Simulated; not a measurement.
# The (10-10) surface of wurtzite AlN in its 1x1 cell (cut with top plane Al + N, bottom plane Al + N), outermost plane spacing 0.90 Å in the ideal cut

Level of theory: PBE (plane waves to 420 eV, PAW).

Set-up: 20 atoms, Al10N10, 11.7 Å thick at the start; mesh 8x5x1; 0.025 eV smearing; dipole correction on; all atoms relaxed; held to the start's symmetry, so lower structures may exist; no spin, no spin-orbit, no U.

- surface energy (mean of both faces) = 2.13 J/m^2
- surface energy before relaxation = 2.66 J/m²
- ionisation potential (bulk valence edge below the top vacuum level) = 6.00 eV
- electron affinity (the ionisation potential less the bulk band gap) = 1.96 eV
- energy released by relaxation = 1.04 eV
- cost = about 3 core-minutes (a rough figure)
